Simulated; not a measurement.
The reference is SnSe$_{2}$ in the CdI2 type structure (space group P-3m1, No. 164; a = 3.840 Å, c = 6.006 Å; layered, stacked along the Cartesian z axis).

The values are results of PBE-D3(BJ), PAW, 420 eV (no spin-orbit coupling), not measurements.

Before the change:

```
Quantity           Result
---------------  --------
Volume per atom  25.57 Å³
```

One thing is altered: the layers are restacked (one layer a cell, next layer shifted by a/√3 one way, start R-3m; a/√3 is a third of the long diagonal of a hexagonal layer's cell, and shifts in brackets are in units of the in-plane vectors) and relaxed.

Starting cell:

```yaml
crystal:
  lattice:
    - [-1.92014, -3.32578, 0.00000]
    - [-3.84028, 0.00000, 0.00000]
    - [-1.92014, -1.10859, -6.00569]
  atoms:
    - { symbol: Se, position: [0.33333, 0.33333, 0.00000] }
    - { symbol: Sn, position: [0.08844, 0.08844, 0.73467] }
    - { symbol: Se, position: [0.84355, 0.84355, 0.46934] }
```

How does this affect the layer repeat distance?

The layer repeat distance comes out as 6.18 Å.

Predict the new volume per atom.

The volume per atom grows by 0.64 Å³, from 25.57 Å³ to 26.21 Å³.

Predict the new gap between layers.

The gap between layers is 2.99 Å.

Whether these cells are dynamically stable was not tested.
